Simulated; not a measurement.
Start of a relaxation of fcc Pb (1 1 1) on cubic ZrO2 (1 1 1) (film strained to the substrate, started from cuts of the bulks and a machine-learned relaxation; slabs O10Zr5 and Pb4, which can lie off the formulas), prepared with a machine-learned potential:

```xyz
19
Lattice="3.6176 0.0000 -0.0170 1.8088 3.1329 -0.0164 -1.9295 -0.0649 28.0170" Properties=species:S:1:pos:R:3 pbc="T T T"
O      1.7169     1.0467     1.5021
O      1.7305     3.1386     3.0578
O      3.5496     2.0957     4.4730
O      1.7445     1.0562     5.9992
O      1.7482     3.1467     7.5032
O      3.5631     2.1070     9.0124
O      1.7596     1.0669    10.5315
O      1.7671     3.1589    12.0400
O      3.5865     2.1199    13.4593
O      1.7965     1.0868    15.0357
Zr     3.5568     2.0844     2.3094
Zr     1.7348     3.1475     5.2577
Zr     1.7499     1.0579     8.2526
Zr     3.5731     2.1128    11.2371
Zr     1.7605     3.1528    14.1905
Pb     2.2825     1.7672    18.0783
Pb    -1.2820    -0.1404    20.7468
Pb     0.5967     0.9488    23.6081
Pb     2.5443     1.9030    26.2305
```

The numbers are results of PBE (plane waves to 420 eV, PAW), not measurements. Scalar-relativistic, without spin–orbit coupling; the runs are not spin-polarised. Its k-point mesh 10×10×1, Fermi–Dirac width 0.05 eV.

Held fixed: cell quantities a, b, gamma; free forces relaxed under 0.04 eV/Å.

**Question.** What does it relax into, and how much energy is released?

**Answer.** The energy falls by 0.142 eV, and the end has space group P1.

```xyz
19
Lattice="3.6167 -0.0001 -0.0795 1.8084 3.1328 -0.0451 -2.4109 -0.0416 28.4205" Properties=species:S:1:pos:R:3 pbc="T T T"
O      1.4335     1.2475     1.6791
O      1.4675     3.3387     3.1975
O      3.3078     2.2969     4.5748
O      1.5327     1.2553     6.0990
O      1.5665     3.3466     7.5829
O      3.4078     2.3049     9.0171
O      1.6329     1.2634    10.5459
O      1.6661     3.3545    12.0250
O      3.5066     2.3126    13.4026
O      1.7326     1.2711    14.9665
Zr     3.2591     2.2923     2.4216
Zr     1.5169     3.3422     5.3578
Zr     1.5831     1.2595     8.3220
Zr     3.4581     2.3091    11.2410
Zr     1.7125     3.3577    14.1776
Pb     1.9729     1.2086    18.3004
Pb    -1.5521    -0.8860    21.1269
Pb     0.3490     0.1572    23.9738
Pb     2.2558     1.2001    26.6738
```
